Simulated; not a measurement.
Starting structure for Ni on the 1x1 (100) surface of monoclinic HfO2 (cut with top plane 2 O), one in a 1x1 cell, started at the site 'bridge O-O (span 5.2 Å)'.

Host crystal: monoclinic HfO2, with a band gap (PBE, scalar-relativistic without spin-orbit coupling).

```yaml
crystal:
  lattice:
    - [5.21201, 0.00000, 0.00000]
    - [0.00000, 5.35246, 0.00000]
    - [0.00000, 0.00000, 28.50000]
  atoms:
    - { symbol: O, position: [0.18629, 0.86339, 0.33630] }
    - { symbol: O, position: [0.31371, 0.36339, 0.33630] }
    - { symbol: Hf, position: [0.07292, 0.16028, 0.37287] }
    - { symbol: Hf, position: [0.42708, 0.66028, 0.37287] }
    - { symbol: O, position: [0.73895, 0.90072, 0.39944] }
    - { symbol: O, position: [0.76105, 0.40072, 0.39944] }
    - { symbol: O, position: [0.24321, 0.43921, 0.42373] }
    - { symbol: O, position: [0.25679, 0.93921, 0.42373] }
    - { symbol: Hf, position: [0.55357, 0.17504, 0.45058] }
    - { symbol: Hf, position: [0.94643, 0.67504, 0.45058] }
    - { symbol: O, position: [0.66702, 0.50181, 0.48738] }
    - { symbol: O, position: [0.83298, 0.00181, 0.48738] }
    - { symbol: O, position: [0.16702, 0.67450, 0.51262] }
    - { symbol: O, position: [0.33298, 0.17450, 0.51262] }
    - { symbol: Hf, position: [0.05357, 0.00128, 0.54942] }
    - { symbol: Hf, position: [0.44643, 0.50128, 0.54942] }
    - { symbol: O, position: [0.74321, 0.73711, 0.57627] }
    - { symbol: O, position: [0.75679, 0.23711, 0.57627] }
    - { symbol: O, position: [0.23895, 0.27559, 0.60056] }
    - { symbol: O, position: [0.26105, 0.77559, 0.60056] }
    - { symbol: Hf, position: [0.57292, 0.01603, 0.62713] }
    - { symbol: Hf, position: [0.92708, 0.51603, 0.62713] }
    - { symbol: O, position: [0.68629, 0.31293, 0.66370] }
    - { symbol: O, position: [0.81371, 0.81293, 0.66370] }
    - { symbol: Ni, position: [0.18629, 0.31293, 0.71634] }
```

All values below come from PBE (plane waves to 420 eV, PAW).

Slab: 25 atoms, 9.3 Å thick at the start under the adsorbate (thin: gaps and levels are the slab's own); k 4x4x1, smearing 0.01 eV, dipole-corrected; 12 atoms held, the rest relaxed; no symmetry held; spin-polarised, no spin-orbit, no U, no dispersion correction. Held atoms (counted from 1): 1, 2, 3, 4, 5, 6, 7, 8, 9, 10, 11, 12.

### Question
Which atoms move most when this structure relaxes, how far, and what energy is gained?

### Answer
the energy falls by 1.40 eV. The run ends with a moment of 0.0 μB a cell. At the end it is bonded to 2 Hf + O. In PBE it is, or lies within 0.03 eV of, the lowest of the starts that converged. Moves over a fifth of the largest (Å, atoms counted from 1):

```tsv
atom	Δx	Δy	Δz
Ni25	0.82	0.15	-0.57
O23	-0.23	0.15	0.05
```

Path of the relaxation:

| step | E − E_final (eV) | largest force component (eV/Å) |
|---|---|---|
| 1 | 1.396 | 1.000 |
| 3 | 1.082 | 0.580 |
| 4 | 0.779 | 1.068 |
| 6 | 0.139 | 0.971 |
| 8 | 0.014 | 0.233 |
| 11 | 0.002 | 0.076 |
| 12 | 0.001 | 0.056 |
| 14 | 0.000 | 0.026 |
